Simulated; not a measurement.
Impurities on the O site of rutile SnO2. The bounds on chemical potentials count only the phases computed here; "not settled" covers levels within 0.1 eV of a band edge and carriers that are partly localised.

Method: PBE, PAW (plane waves to 420 eV). Cell and caveats: 72-site cell; 2×2×2 shifted k-points; host gap 0.68 eV; charged states image-corrected; no spin–orbit coupling; no band-filling correction, so the E_f of neutral H is too high (its electron sits well up in the conduction band on this mesh, putting (+1/0) at 1.71 eV above the VBM); otherwise finite-size errors of tenths of an eV; PBE's gap is too narrow, so levels and Fermi-level ranges are squeezed; flagged in the runs: for some of the defects a doubtful potential alignment, a host whose relaxation on this sampling wasn't shown to rest, a strain field that reaches the edge of the cell.

```csv
impurity,neighbours in the neutral state (Å),moment (μB),E_f of the neutral state (eV; limit and bounding phases),levels above the VBM (eV)
S,"Sn 2.35, Sn 2.37, Sn 2.37",not spin-polarised,"2.31 (Sn-rich, litharge SnO, orthorhombic SnS)",not settled: (+1/0) at 0.02
Cl,"Sn 2.39, Sn 2.43, Sn 2.43",quenched,–,not settled
F,"Sn 2.22, Sn 2.24, Sn 2.24, O 2.63",quenched,–,not settled
N,"Sn 2.12, Sn 2.13, Sn 2.13, O 2.69",1.0,–,none in the gap: (0/−1) at 1.08 lies above PBE's conduction band edge
H,"Sn 2.15, Sn 2.15, Sn 2.19, O 2.60",quenched,"5.04 (O-rich, H2O molecule)",shallow donor
C,"Sn 2.15, Sn 2.17, Sn 2.17, O 2.75",0.0,"11.48 (O-rich, CO2 (Pa-3))",not settled
```

Deep levels within PBE's narrow gap: none. Shallow donors: H. Shallow acceptors: none. No level in that gap: N. Not decided here: S, Cl, F, C.
